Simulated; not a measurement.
The starting structures come from a database of crystals and need not be the phases stable at ambient conditions.

Tunnelling through a barrier is set by its complex band structure: the current falls as exp(−2κd) with the smallest κ.

Consider the following.

```yaml
crystal:
  lattice:
    - [6.25021, 0.00000, -0.00365]
    - [0.00000, 8.64353, 0.00000]
    - [0.00441, 0.00000, 5.26135]
  atoms:
    - { symbol: Pb, position: [0.24617, 0.41737, 0.25000] }
    - { symbol: Pb, position: [0.75383, 0.58263, 0.75000] }
    - { symbol: Pb, position: [0.25383, 0.91737, 0.75000] }
    - { symbol: Pb, position: [0.74617, 0.08263, 0.25000] }
    - { symbol: C, position: [0.08536, 0.76090, 0.25001] }
    - { symbol: C, position: [0.91464, 0.23910, 0.74999] }
    - { symbol: C, position: [0.41464, 0.26090, 0.74999] }
    - { symbol: C, position: [0.58536, 0.73910, 0.25001] }
    - { symbol: O, position: [0.09432, 0.91088, 0.25000] }
    - { symbol: O, position: [0.90568, 0.08912, 0.75000] }
    - { symbol: O, position: [0.40568, 0.41088, 0.75000] }
    - { symbol: O, position: [0.59432, 0.58912, 0.25000] }
    - { symbol: O, position: [0.08791, 0.68562, 0.46345] }
    - { symbol: O, position: [0.91209, 0.31438, 0.53655] }
    - { symbol: O, position: [0.41209, 0.18562, 0.53655] }
    - { symbol: O, position: [0.58791, 0.81438, 0.46345] }
    - { symbol: O, position: [0.08786, 0.68561, 0.03660] }
    - { symbol: O, position: [0.91214, 0.31439, 0.96340] }
    - { symbol: O, position: [0.41214, 0.18561, 0.96340] }
    - { symbol: O, position: [0.58786, 0.81439, 0.03660] }
```

Space group of this cell: P2_1/c. The cell was relaxed by PBE-D3(BJ); by PBEsol its mean pressure is -4.2 GPa.

Transport runs along the normal of the first two printed cell vectors.

No gap correction and no spin-orbit coupling; mid-gap values are interpolated between computed energies.

Problem. Estimate the band gap and the smallest decay constant κ at mid-gap that PBEsol returns for this system.

Solution. Gap 3.19 eV on a 6×4×6 mesh; κ = 0.367 1/Å, at the zone centre.
